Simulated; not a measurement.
Density of states of a (100) slab of Ba (cut from a parent of space group no. 229; 2 atoms in the cell).

```xyz
2
Lattice="5.1249 0.0000 0.0000 0.0000 5.1249 0.0000 0.0000 0.0000 14.5100" Properties=species:S:1:pos:R:3 pbc="T T T"
Ba     0.0000     0.0000     8.5100
Ba     2.5625     2.5625     6.0000
```

Method: LDA (PW92), PAW files made with PBE (plane waves).

SCF settings: kpoints.mp_grid.grid = 5 5 1; hamiltonian.xc = lda; hamiltonian.pseudopotentials = {kind: paw} (the program's default PAW files); scf.occupations.method = fermi_dirac; scf.occupations.width = 0.0073 Ry. Keys of the DOS step: output.dos.nscf_kmesh.grid = 8 8 1; output.dos.method = {smearing: {sigma: 0.1}} eV.

The starting cell has typed, rounded lattice constants, without a prior relaxation at this level. The slab is cut from that crystal, and its faces are unrelaxed. Its lattice was rescaled in the plane by a random factor within 2.5 % of one.

Total DOS (both spins), as means of the tabulated values in each energy bin; the zero is the program's Fermi level or highest filled level, and the curve is cut to this window:

```
E (eV) | states/eV/cell
    -7.88 |  0.00
    -7.62 |  0.00
    -7.38 |  0.00
    -7.12 |  0.00
    -6.88 |  0.00
    -6.62 |  0.00
    -6.38 |  0.00
    -6.12 |  0.00
    -5.88 |  0.00
    -5.62 |  0.00
    -5.38 |  0.00
    -5.12 |  0.00
    -4.88 |  0.00
    -4.62 |  0.00
    -4.38 |  0.00
    -4.12 |  0.00
    -3.88 |  0.00
    -3.62 |  0.00
    -3.38 |  0.00
    -3.12 |  0.00
    -2.88 |  0.00
    -2.62 |  0.00
    -2.38 |  0.00
    -2.12 | # 0.34
    -1.88 | ### 0.79
    -1.62 | #### 1.14
    -1.38 | ## 0.55
    -1.12 | ###### 1.58
    -0.88 | #### 0.99
    -0.62 | ########## 2.83
    -0.38 | ################ 4.46
    -0.12 | ########### 2.97
     0.12 | ################## 4.86
     0.38 | ############################## 8.14
     0.62 | ##################### 5.60
     0.88 | ############## 3.89
```

The 8 × 8 k-mesh is coarse for a smearing of 0.1 eV, so the swings from bin to bin between -1.88 and -0.88 eV are mostly sampling noise, and finer peaks and dips elsewhere may be too. Only the broad shape should be read: a low density at the bottom of the band and a rise towards and above the Fermi level. Around zero the curve holds about 3.5 states/eV/cell on this mesh, which is a rough figure for the same reason.

Keys are those of the program.
